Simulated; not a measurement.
## (Si,C)3N4: C$_{3}$N$_{8}$Si$_{3}$

A 56-atom cell of (Si,C)3N4 started in the beta-Si3N4 type structure, site fractions Si 0.500, C 0.500, short-range order 0.00 in the first shell of the mixed sites (0 is random, a negative value favours unlike neighbours), space group P1 at the end.

Computed with PBE (plane waves to 420 eV, PAW). No spin–orbit coupling; PBE gaps are too small against experiment. Its k-point mesh 3×3×3, Fermi–Dirac width 0.01 eV.

| Property | Value |
|---|---|
| volume per atom | 9.31 Å³ |
| N–Si bonds | 1.766 Å on average, from 1.626 to 2.056 (49) |
| C–N bonds | 1.410 Å on average, from 1.278 to 1.601 (39) |
| check of the structure type | not passed: over a tenth of the atoms count other neighbours than the ideal type within 1.2 times their shortest bond (scaled by covalent radii), so no mixing enthalpy is given |
| PBE gap over the mesh and listed points off it | 1.74 eV |

```xyz
56
Lattice="7.5353 0.1790 2.7657 -3.6695 6.2283 2.9074 -3.8796 -6.1848 5.4316" Properties=species:S:1:pos:R:3 pbc="T T T"
C     -4.6774    -0.7759     7.7809
C     -1.1899     5.2129     4.6966
Si     2.6414    -0.6990     4.6867
Si     2.3594    -1.0070     7.8005
C      1.4312    -4.4718     6.8065
C      4.6075     0.8904     3.4247
C     -2.2094     1.4558     3.9025
Si    -2.4957     1.0186     6.3932
Si    -1.4953    -3.9390     5.9940
C      2.4453     1.2967     2.8912
C      1.5963     1.1813     6.3826
Si    -5.4076     1.4348     6.3210
C     -2.5053    -1.1997     8.1613
C      1.4077     4.4898     5.0622
C      5.1082    -1.3272     4.4927
Si    -2.2347    -1.4008     4.4771
Si    -0.0927     2.5590     2.1622
Si    -0.2243     2.5296     5.0676
Si    -0.2933     2.6044     7.8072
C      3.5497    -3.4134     7.7028
Si     0.3438    -2.1797     6.0371
Si    -0.0771    -2.4143     9.0831
C     -2.8209     3.5833     3.4508
Si     0.1864    -2.3139     3.1675
N     -3.7076    -1.8349     7.8490
N     -0.0265     4.2809     4.9601
N      3.8218    -1.9787     4.7662
N     -3.7988    -2.1332     4.7114
N      0.3158    -3.9624     6.2080
N      3.5385     1.9110     3.4280
N      4.3388     2.4575     6.5255
N     -3.8378     2.1707     6.3871
N      0.7678    -1.7306     7.6923
N      4.6608     4.2412     5.0325
N     -2.4105     4.2699     4.6474
N      1.0755    -1.6217     4.5845
N     -4.6347    -3.8086     6.1199
N     -0.8840     1.8779     3.5761
N     -1.1952     2.1433     6.4351
N      2.6328    -3.8733     6.4732
N     -4.9649    -0.2563     6.5359
N     -5.0207    -0.1778     8.9033
N      2.3652    -0.0665     2.9710
N      2.3471     0.0405     6.3710
N      5.3483     0.8066     2.3513
N      4.5317     0.0768     4.4627
N     -2.3571     0.3290     4.7544
N     -2.1354    -0.0767     7.6612
N      1.6028     2.0369     2.1178
N      1.2487     1.7090     5.2506
N      1.1959     1.6674     7.6484
N     -2.6695    -4.2789     4.7389
N     -1.3192    -2.1950     5.7035
N     -1.7591    -1.7955     9.2418
N      2.0692     4.5690     6.1596
N     -1.4810    -1.6846     2.9110
```
